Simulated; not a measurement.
Related cells compared by their work function (top / bottom face where they differ).

Cell A: a slab of Pt (fcc, Fm-3m) cut along (111), 9 atoms, hexagonal cell of 2.81 Å (6.8 Å²), symmetry P-3m1, 18.3 Å thick under 16 Å of vacuum, in-plane vectors held at the crystal's; planes from bottom to top: Pt × 9; all atoms within 0.5 Å of the crystal's sites, so no reconstruction; spin state with PBE: run without spin, k-point mesh 19×19×1.
```
CELL_PARAMETERS angstrom
      2.80850     0.00000     0.00000
      1.40425     2.43224     0.00000
      0.00000     0.00000    34.34508
ATOMIC_POSITIONS crystal
  Pt 0.33333 0.33333 0.23306
  Pt 0.66667 0.66667 0.30028
  Pt 0.00000 0.00000 0.36667
  Pt 0.33333 0.33333 0.43322
  Pt 0.66667 0.66667 0.50000
  Pt 0.00000 0.00000 0.56678
  Pt 0.33333 0.33333 0.63333
  Pt 0.66667 0.66667 0.69972
  Pt 0.00000 0.00000 0.76694
```

Cell B: a slab of Pt (fcc, Fm-3m) cut along (997), 36 atoms, oblique cell of 2.81 × 22.64 Å (57.3 Å²), symmetry P-1, 9.2 Å thick under 16 Å of vacuum, in-plane vectors held at the crystal's; a stepped surface, with four close-packed layers of nine atoms each, tilted against the cell's plane; all atoms within 0.5 Å of the crystal's sites, so no reconstruction; spin state with PBE: run without spin, k-point mesh 14×2×1.
```yaml
crystal:
  lattice:
    - [2.80850, 0.00000, 0.00000]
    - [9.82977, 20.39794, 0.00000]
    - [0.00000, 0.00000, 25.57011]
  atoms:
    - { symbol: Pt, position: [0.99983, 0.58710, 0.32730] }
    - { symbol: Pt, position: [0.79979, 0.35848, 0.34871] }
    - { symbol: Pt, position: [0.61088, 0.12676, 0.36538] }
    - { symbol: Pt, position: [0.09980, 0.70137, 0.31931] }
    - { symbol: Pt, position: [0.42075, 0.89533, 0.38134] }
    - { symbol: Pt, position: [0.89771, 0.47341, 0.33911] }
    - { symbol: Pt, position: [0.70447, 0.24286, 0.35702] }
    - { symbol: Pt, position: [0.32970, 0.77847, 0.38761] }
    - { symbol: Pt, position: [0.51733, 0.01063, 0.37340] }
    - { symbol: Pt, position: [0.20331, 0.52920, 0.42581] }
    - { symbol: Pt, position: [0.01863, 0.29618, 0.44479] }
    - { symbol: Pt, position: [0.84085, 0.06122, 0.46112] }
    - { symbol: Pt, position: [0.28197, 0.64946, 0.41347] }
    - { symbol: Pt, position: [0.66896, 0.82452, 0.47602] }
    - { symbol: Pt, position: [0.10956, 0.41310, 0.43685] }
    - { symbol: Pt, position: [0.92963, 0.17874, 0.45286] }
    - { symbol: Pt, position: [0.58016, 0.70713, 0.49224] }
    - { symbol: Pt, position: [0.75338, 0.94331, 0.46917] }
    - { symbol: Pt, position: [0.42109, 0.46721, 0.52398] }
    - { symbol: Pt, position: [0.24920, 0.23051, 0.53888] }
    - { symbol: Pt, position: [0.07142, 0.99555, 0.55521] }
    - { symbol: Pt, position: [0.50988, 0.58460, 0.50776] }
    - { symbol: Pt, position: [0.88674, 0.76253, 0.57419] }
    - { symbol: Pt, position: [0.33667, 0.34842, 0.53083] }
    - { symbol: Pt, position: [0.16042, 0.11299, 0.54714] }
    - { symbol: Pt, position: [0.80808, 0.64227, 0.58653] }
    - { symbol: Pt, position: [0.98049, 0.87863, 0.56315] }
    - { symbol: Pt, position: [0.66929, 0.39641, 0.61866] }
    - { symbol: Pt, position: [0.47917, 0.16497, 0.63462] }
    - { symbol: Pt, position: [0.29026, 0.93325, 0.65129] }
    - { symbol: Pt, position: [0.76035, 0.51326, 0.61239] }
    - { symbol: Pt, position: [0.09022, 0.70463, 0.67270] }
    - { symbol: Pt, position: [0.57271, 0.28110, 0.62660] }
    - { symbol: Pt, position: [0.38557, 0.04887, 0.64298] }
    - { symbol: Pt, position: [0.99025, 0.59036, 0.68069] }
    - { symbol: Pt, position: [0.19234, 0.81833, 0.66089] }
```

All numbers come from an electronic-structure code, plane waves with PAW, its PAW set soft_1, cutoff 420 eV, 500 eV for r2SCAN. The structures are at rest with PBE, within the held lattices; other levels are single points on them. Neutral cells; Fermi-Dirac smearing of at most 0.10 eV in the solids, energies taken to zero width. The lattices are those relaxed with PBE, so at other levels the solids can be strained, which adds to the spread. Larger cells are relaxed from a start prepared with the learned potential CHGNet, on a coarser mesh till forces fall under 0.03 eV/Å, which some starts already meet. The structures are the rest points that the relaxations reached, not proven lowest. The runs are scalar-relativistic, without spin-orbit coupling. Values are for these cell sizes. A dispersion term ran beside these levels; it doesn't touch the electrons. Vacuum level less Fermi level; the slabs are metallic.

Problem. What does r2SCAN give for the work function (top / bottom face where they differ) of each cell (eV)?

Solution. 
| system | r2SCAN |
|---|---|
| A | 5.74 |
| B | 5.61 |

With r2SCAN the top face's value of A exceeds that of B by 0.13 eV.

Problem. Does the picture change with the functional?

Solution. 
```tsv
cell	PBE
A	5.68
B	5.56
```

With PBE the top face's value of A exceeds that of B by 0.12 eV.
